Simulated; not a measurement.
# fcc La (1 1 1) on Si0.75Ge0.25, ordered (1 1 1) (film strained to the substrate, started from cuts of the bulks and a machine-learned relaxation)

A periodic stack without vacuum, fcc La (1 1 1) on Si0.75Ge0.25, ordered (1 1 1) (film strained to the substrate, started from cuts of the bulks and a machine-learned relaxation): substrate slab Ge5Si15, film La6, surface cells [[1, 0], [0, 1]] and [[0, -1], [2, 0]], film strained by +4.7 and +4.7 %, outermost planes Si/GeSi and La/La as cut, which need not be the usual terminations and can put a slab off its formula.

The start was prepared with a machine-learned potential, and the result is one local minimum, with the in-plane cell held and forces under 0.04 eV/Å; the film can end far from its bulk form.

The numbers are results of PBE (plane waves to 420 eV, PAW), not measurements. No spin–orbit coupling; the runs are not spin-polarised; PBE gaps are too small against experiment. Its k-point mesh 9×5×1, Fermi–Dirac width 0.05 eV.

The interface area is 26.5 Å², the period is 24.24 Å and the gaps between the outermost planes at the two interfaces is 2.14 and 2.17 Å. The La–Si contacts across the interfaces within 1.22 times the sum of covalent radii is 16, mean 3.38 Å and the Ge–La contacts across the interfaces within 1.22 times the sum of covalent radii comes out as 4, mean 3.14 Å. The estimate of the barrier is withheld, since the two interfaces are unlike.

```yaml
crystal:
  lattice:
    - [3.91145, -0.00082, -0.08027]
    - [-3.91262, 6.77555, -0.08062]
    - [2.43427, -2.83722, 24.27174]
  atoms:
    - { symbol: Ge, position: [0.02209, 0.02878, 0.08306] }
    - { symbol: Ge, position: [0.35590, 0.42820, 0.21333] }
    - { symbol: Ge, position: [0.68868, 0.82688, 0.34506] }
    - { symbol: Ge, position: [0.02259, 0.22668, 0.47788] }
    - { symbol: Ge, position: [0.36012, 0.63105, 0.61049] }
    - { symbol: Si, position: [0.02362, 0.52995, 0.08238] }
    - { symbol: Si, position: [0.68315, 0.67037, 0.04425] }
    - { symbol: Si, position: [0.69615, 0.18353, 0.04427] }
    - { symbol: Si, position: [0.35446, 0.92703, 0.21338] }
    - { symbol: Si, position: [0.01723, 0.07433, 0.18210] }
    - { symbol: Si, position: [0.02579, 0.58159, 0.17977] }
    - { symbol: Si, position: [0.68763, 0.32561, 0.34526] }
    - { symbol: Si, position: [0.35061, 0.47272, 0.31316] }
    - { symbol: Si, position: [0.35852, 0.97998, 0.31126] }
    - { symbol: Si, position: [0.02094, 0.72425, 0.47512] }
    - { symbol: Si, position: [0.68518, 0.87348, 0.44475] }
    - { symbol: Si, position: [0.69103, 0.37816, 0.44342] }
    - { symbol: Si, position: [0.34905, 0.12015, 0.61059] }
    - { symbol: Si, position: [0.01674, 0.27192, 0.57872] }
    - { symbol: Si, position: [0.02517, 0.77743, 0.57306] }
    - { symbol: La, position: [0.69224, 0.00896, 0.70258] }
    - { symbol: La, position: [0.68437, 0.49873, 0.69883] }
    - { symbol: La, position: [0.35995, 0.73380, 0.82521] }
    - { symbol: La, position: [0.36056, 0.23398, 0.82576] }
    - { symbol: La, position: [0.02403, 0.46534, 0.95352] }
    - { symbol: La, position: [0.02429, 0.96613, 0.95477] }
```
